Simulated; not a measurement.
# (Si,Ge): Ge7Si25

A 32-atom cell of (Si,Ge) started in the diamond structure, site fractions Si 0.781, Ge 0.219, short-range order -0.01 in the first shell of the mixed sites (0 is random, a negative value favours unlike neighbours), space group P1 at the end.

The mixing enthalpy is taken against the end members in the diamond type, relaxed in the same cell and mesh.

All values below come from PBE (plane waves to 420 eV, PAW). Scalar-relativistic, without spin–orbit coupling; PBE gaps are too small against experiment. Its k-point mesh 3×3×3, Fermi–Dirac width 0.01 eV.

- volume per atom = 21.08 Å³
- Si–Si bonds = 2.374 Å on average, from 2.360 to 2.388 (39)
- Ge–Si bonds = 2.417 Å on average, from 2.403 to 2.428 (22)
- Ge–Ge bonds = 2.467 Å on average, from 2.464 to 2.469 (3)
- mixing enthalpy per site of the mixed sublattice = 11 meV
- departure of the mean lattice parameter from Vegard's line = -0.2 %
- PBE gap over the mesh and listed points off it = 0.58 eV

```
CELL_PARAMETERS angstrom
     -5.52569     5.52420     5.52552
      5.52362    -5.52524     5.52448
      5.52646     5.52601    -5.52655
ATOMIC_POSITIONS crystal
  Si 0.00516 0.24975 0.75065
  Si 0.99438 0.49456 0.49881
  Si 0.99963 0.75494 0.25075
  Si 0.24506 0.99985 0.74502
  Si 0.00745 0.00277 0.00161
  Si 0.24835 0.24870 0.49870
  Si 0.25372 0.49846 0.24840
  Ge 0.49861 0.74610 0.74478
  Si 0.25055 0.75066 0.00548
  Si 0.49482 0.99470 0.49514
  Si 0.49957 0.24919 0.25342
  Ge 0.75081 0.50415 0.75074
  Si 0.50025 0.50486 0.00121
  Si 0.75081 0.75039 0.49825
  Si 0.75023 0.00064 0.25582
  Si 0.75036 0.25025 0.00051
  Si 0.25069 0.50036 0.00035
  Ge 0.24389 0.74908 0.74999
  Si 0.24865 0.00014 0.49854
  Ge 0.49803 0.25045 0.00012
  Si 0.25239 0.25100 0.25187
  Si 0.49519 0.49533 0.74896
  Si 0.50019 0.74803 0.49340
  Ge 0.75563 0.00247 0.00539
  Si 0.49995 0.00000 0.25138
  Ge 0.75032 0.24520 0.74782
  Si 0.74819 0.50004 0.49602
  Si 0.00476 0.75565 0.00536
  Si 0.75030 0.75162 0.25042
  Si 0.99970 0.99955 0.74890
  Si 0.00013 0.24887 0.50102
  Ge 0.00225 0.50227 0.25116
```
